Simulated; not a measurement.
# Rutile CoF₂

The numbers are results of PBEsol-D3(BJ) (plane waves, PAW), not measurements.

Settings: plane-wave cutoff 520 eV, 8×8×10 k mesh (along the axes of the cell as run), Fermi–Dirac smearing 0.01 eV, spin-polarised with parallel moments, scalar-relativistic PAW data made under PBE.

Cell (relaxed at this level):

```yaml
crystal:
  lattice:
    - [4.59232, 0.00000, 0.00000]
    - [0.00000, 4.59232, 0.00000]
    - [0.00000, 0.00000, 3.18023]
  atoms:
    - { symbol: Co, position: [0.00000, 0.00000, 0.00000], spin: 3.0 }
    - { symbol: Co, position: [0.50000, 0.50000, 0.50000], spin: 3.0 }
    - { symbol: F, position: [0.30337, 0.30337, 0.00000] }
    - { symbol: F, position: [0.80337, 0.19663, 0.50000] }
    - { symbol: F, position: [0.19663, 0.80337, 0.50000] }
    - { symbol: F, position: [0.69663, 0.69663, 0.00000] }
```

```
Quantity                                                                                 Result
-------------------------------------------  --------------------------------------------------
bulk modulus                                                                            125 GPa
band gap                                     0.03 eV (under three smearing widths, so not firm)
smallest direct gap on the k points sampled                                             0.15 eV
Γ–Γ gap                                                                                 0.35 eV
```

Note: the moments were set parallel, whereas real CoF₂ orders antiferromagnetically at low temperature, so the gaps are those of a ferromagnetic state; without U or exact exchange, gaps and moments of open d shells tend to come out too small; the bulk modulus comes from energies at volumes at which shape and atoms were relaxed, and a fit to the pressures at the same volumes gives 132 GPa.

Spins in the cell block are starting values.
